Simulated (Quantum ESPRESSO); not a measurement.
Input and output of a zone-centre phonon calculation for PtAl₂ (Fm-3m, 3 atoms in the cell) (Quantum ESPRESSO).

Level of theory: PBE, PseudoDojo standard norm-conserving (PBE) pseudopotentials (plane waves; Quantum ESPRESSO).

```
CELL_PARAMETERS angstrom
     -2.96387     0.00000     2.96387
      0.00000     2.96387     2.96387
     -2.96387     2.96387     0.00000
ATOMIC_POSITIONS crystal
  Al 0.25000 0.25000 0.25000
  Al 0.75000 0.75000 0.75000
  Pt 0.00000 0.00000 0.00000
```

Reference input (self-consistent single point, DFT, PBE, plane waves, PseudoDojo standard norm-conserving (PBE) pseudopotentials): ecutwfc = 85 Ry; occupations = smearing; smearing = gauss; degauss = 0.0073499 Ry; potentials = {Al: Al.upf, Pt: Pt.upf}; K_POINTS = automatic 7 7 7 0 0 0; conv_thr = 1e-10 Ry; mixing_beta = 0.3. This run's input differs from it in these lines:

```diff
@@ -19,3 +19,3 @@
 &ELECTRONS
-  conv_thr = 1.0d-10
+  conv_thr = 7.3e-05
   mixing_beta = 0.3
```

Step 2 (ph.x):

```fortran
phonons at the zone centre
&INPUTPH
  prefix = 'run'
  outdir = './tmp/'
  tr2_ph = 1.0d-14
  fildyn = 'dyn.G'
/
0.0 0.0 0.0
```

Step 3 (dynmat.x):

```fortran
&INPUT
  fildyn = 'dyn.G'
  asr = 'crystal'
/
```

Output, abridged:

Output of step 1:

```
     Self-consistent Calculation

     iteration #  1     ecut=    85.00 Ry     beta= 0.30

     Threshold (ethr) on eigenvalues was too large:
     Diagonalizing with lowered threshold

     total energy              =    -270.62304101 Ry
     estimated scf accuracy    <       0.17080119 Ry

     iteration #  2     ecut=    85.00 Ry     beta= 0.30

     total energy              =    -270.65000788 Ry
     estimated scf accuracy    <       0.02174615 Ry

     iteration #  3     ecut=    85.00 Ry     beta= 0.30

     total energy              =    -270.64908886 Ry
     estimated scf accuracy    <       0.00932675 Ry

     iteration #  4     ecut=    85.00 Ry     beta= 0.30

     total energy              =    -270.64931441 Ry
     estimated scf accuracy    <       0.00053039 Ry

     iteration #  5     ecut=    85.00 Ry     beta= 0.30

     total energy              =    -270.64946114 Ry
     estimated scf accuracy    <       0.00034378 Ry

     iteration #  6     ecut=    85.00 Ry     beta= 0.30
     End of self-consistent calculation

     the Fermi energy is    11.2899 ev

!    total energy              =    -270.64951913 Ry
     estimated scf accuracy    <       0.00000258 Ry
     smearing contrib. (-TS)   =      -0.00075239 Ry
     internal energy E=F+TS    =    -270.64876674 Ry

     convergence has been achieved in   6 iterations

     Forces acting on atoms (cartesian axes, Ry/au):

     atom    1 type  1   force =     0.00000000    0.00000000    0.00000000
   [... zero for the other atoms too ...]

     Total force =     0.000000     Total SCF correction =     0.000000

          total   stress  (Ry/bohr**3)                   (kbar)     P=       10.53
   0.00007160  -0.00000000  -0.00000000           10.53       -0.00       -0.00
  -0.00000000   0.00007160   0.00000000           -0.00       10.53        0.00
  -0.00000000   0.00000000   0.00007160           -0.00        0.00       10.53

   JOB DONE.
```

Output of step 2:

```
     Reading xml data from directory:

     ./tmp/run.save/

     G-vector sticks info
     --------------------
     sticks:   dense  smooth     PW     G-vecs:    dense   smooth      PW
     Sum        1483    1483    433                37309    37309    5817

     Reading collected, re-writing distributed wavefunctions in ./tmp/

     Number and degeneracy of irreps per q-point
       N         xq(1)         xq(2)         xq(3)   N irreps
       1   0.000000000   0.000000000   0.000000000       3
        3   3   3

     Calculation of q =    0.0000000   0.0000000   0.0000000

     phonons at the zone centre

     bravais-lattice index     =            2
     lattice parameter (alat)  =      11.2018  a.u.
     unit-cell volume          =     351.4001 (a.u.)^3
   [... lines left out ...]

     ./Pt.upf
     Pseudo is Norm-conserving + core correction, Zval = 18.0
     Using radial grid of 1374 points,  8 beta functions with:

     Mode symmetry, O_h (m-3m)  point group:

     Atomic displacements:
     There are    3 irreducible representations

     Representation     1      3 modes -  To be done

     Representation     2      3 modes -  To be done

     Representation     3      3 modes -  To be done

     Alpha used in Ewald sum =   2.8000
     Representation #   1 modes #   1   2   3

     Self-consistent Calculation

      iter #   1   av.it.:   6.0
      thresh= 1.000E-02 alpha_mix =  0.700 |ddv_scf|^2 =  8.218E-09

      iter #   2   av.it.:  16.6
      thresh= 9.065E-06 alpha_mix =  0.700 |ddv_scf|^2 =  1.041E-09

   [... 2 blocks of this kind left out ...]

      iter #   5   av.it.:  16.8
      thresh= 1.061E-08 alpha_mix =  0.700 |ddv_scf|^2 =  3.264E-16
     End of self-consistent calculation

     Convergence has been achieved

     Representation #   2 modes #   4   5   6

     Self-consistent Calculation

      iter #   1   av.it.:  10.3
      thresh= 1.000E-02 alpha_mix =  0.700 |ddv_scf|^2 =  4.203E-06

      iter #   2   av.it.:  16.1
      thresh= 2.050E-04 alpha_mix =  0.700 |ddv_scf|^2 =  1.796E-06

   [... 3 blocks of this kind left out ...]

      iter #   6   av.it.:  15.3
      thresh= 2.550E-08 alpha_mix =  0.700 |ddv_scf|^2 =  1.974E-16

     End of self-consistent calculation

     Convergence has been achieved

     Representation #   3 modes #   7   8   9

     Self-consistent Calculation

      iter #   1   av.it.:   5.2
      thresh= 1.000E-02 alpha_mix =  0.700 |ddv_scf|^2 =  2.139E-09

      iter #   2   av.it.:  16.8
      thresh= 4.625E-06 alpha_mix =  0.700 |ddv_scf|^2 =  7.153E-10

   [... lines left out ...]
     freq (    7) =       8.230286 [THz] =     274.532782 [cm-1]
     freq (    8) =       8.230286 [THz] =     274.532782 [cm-1]
     freq (    9) =       8.230286 [THz] =     274.532782 [cm-1]
 **************************************************************************

     Mode symmetry, O_h (m-3m)  point group:

     freq (   1-   3) =         37.0  [cm-1]   --> T_1u G_15  G_4- I
     freq (   4-   6) =        235.1  [cm-1]   --> T_1u G_15  G_4- I
     freq (   7-   9) =        274.5  [cm-1]   --> T_2g G_25' G_5+ R
   JOB DONE.
```

Output of step 3:

```
     diagonalizing the dynamical matrix ...

 q =      0.00000000     0.00000000     0.00000000
 **************************************************************************
     freq (    1) =      -0.000000 [THz] =      -0.000004 [cm-1]
 ( -0.577095   0.000000     0.003817   0.000000     0.016735   0.000000   )
 ( -0.577095   0.000000     0.003817   0.000000     0.016735   0.000000   )
 ( -0.577095   0.000000     0.003817   0.000000     0.016735   0.000000   )
     freq (    2) =      -0.000000 [THz] =      -0.000003 [cm-1]
 (  0.014947   0.000000    -0.165003   0.000000     0.553068   0.000000   )
 (  0.014947   0.000000    -0.165003   0.000000     0.553068   0.000000   )
 (  0.014947   0.000000    -0.165003   0.000000     0.553068   0.000000   )
     freq (    3) =       0.000000 [THz] =       0.000002 [cm-1]
 ( -0.008440   0.000000    -0.553257   0.000000    -0.164831   0.000000   )
 ( -0.008440   0.000000    -0.553257   0.000000    -0.164831   0.000000   )
 ( -0.008440   0.000000    -0.553257   0.000000    -0.164831   0.000000   )
     freq (    4) =       7.248026 [THz] =     241.768113 [cm-1]
 ( -0.693957   0.000000    -0.000000   0.000000     0.000000   0.000000   )
 ( -0.693957
     Polarizability (A^3 units)
     multiply by 1.000000 for Clausius-Mossotti correction
         0.000000    0.000000    0.000000
         0.000000    0.000000    0.000000
         0.000000    0.000000    0.000000

     IR activities are in (D/A)^2/amu units

# mode   [cm-1]    [THz]      IR
    1     -0.00   -0.0000    0.0000
    2     -0.00   -0.0000    0.0000
    3      0.00    0.0000    0.0000
   [... 6 lines left out ...]

   JOB DONE.
  0.707107   0.000000   )
 (  0.000000   0.000000    -0.000000   0.000000     0.000000   0.000000   )
     freq (    8) =       8.230286 [THz] =     274.532782 [cm-1]
 ( -0.702039   0.000000     0.084508   0.000000     0.000000   0.000000   )
 (  0.702039   0.000000    -0.084508   0.000000    -0.000000   0.000000   )
 (  0.000000   0.000000    -0.000000   0.000000     0.000000   0.000000   )
     freq (    9) =       8.230286 [THz] =     274.532782 [cm-1]
 (  0.084508   0.000000     0.702039   0.000000     0.000000   0.000000   )
 ( -0.084508   0.000000    -0.702039   0.000000    -0.000000   0.000000   )
 (  0.000000   0.000000    -0.000000   0.000000     0.000000   0.000000   )
 **************************************************************************
```

The run converged in 6 iterations. 

Summary of the result:
- Free energy E − TS: -3682.3743 eV
- Fermi level (on the code's own zero): 11.29 eV
- Zone-centre frequencies with the acoustic sum rule imposed (cm⁻¹; negative means imaginary): 0, 0, 0, 242, 242, 242, 275, 275, 275
- Before the sum rule, on this loosely converged density (conv_thr = 7.3e-05 Ry): 37, 37, 37, 235, 235, 235, 275, 275, 275. The zeros are therefore no sign of convergence, and the middle triplet is uncertain by several cm⁻¹.

The starting cell has typed, rounded lattice constants, without a prior relaxation at this level. Its lattice was rescaled by up to half a per cent. Spin polarisation is off.
